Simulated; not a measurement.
## Cl on the 1x1 (100) surface of monoclinic ZrO2 (cut with top plane 2 O), one in a 1x1 cell, started at the site 'bridge O-O (span 5.4 Å)'

Host crystal: monoclinic ZrO2, with a band gap (PBE, scalar-relativistic without spin-orbit coupling).

All values below come from r2SCAN, at the PBE geometry and the start's symmetry (plane waves to 500 eV, PAW).

Set-up: 25 atoms, 9.4 Å thick at the start under the adsorbate (thin: gaps and levels are the slab's own); mesh 4x4x1; 0.01 eV smearing; dipole correction on; single point; no symmetry held, on the structure that PBE left; spin-polarised, ending with about 1.0 μB a cell; orders that need a larger cell were not tried, no spin-orbit, no U, no dispersion correction. The program's check for a lower electronic state was not made. At the end it is bonded to Zr. In PBE it is, or lies within 0.03 eV of, the lowest of the starts that converged; the order may differ at this level.

The adsorption energy against ½ Cl2(g) at the same level is -0.11 eV. The gap of the slab on its k-mesh is 1.04 eV. The highest filled level below the top vacuum level is 8.03 eV, the change of the step from the bottom to the top vacuum level, against the clean slab is 0.44 eV and the height of the binding atom over the mean of the host atoms within 0.3 Å of the top one is 0.987 Å. The magnetic moment of the cell is 1.00 μB. The nearest host atoms of the binding atom is O at 2.40 Å, Zr at 2.63 Å, O at 3.10 Å and the caution is the clean host was not checked against rearrangement in a larger or rattled cell. The cost comes out as about 13 core-minutes (a rough figure).

A negative adsorption energy means that the adsorbate is more stable on the surface than in its reference.
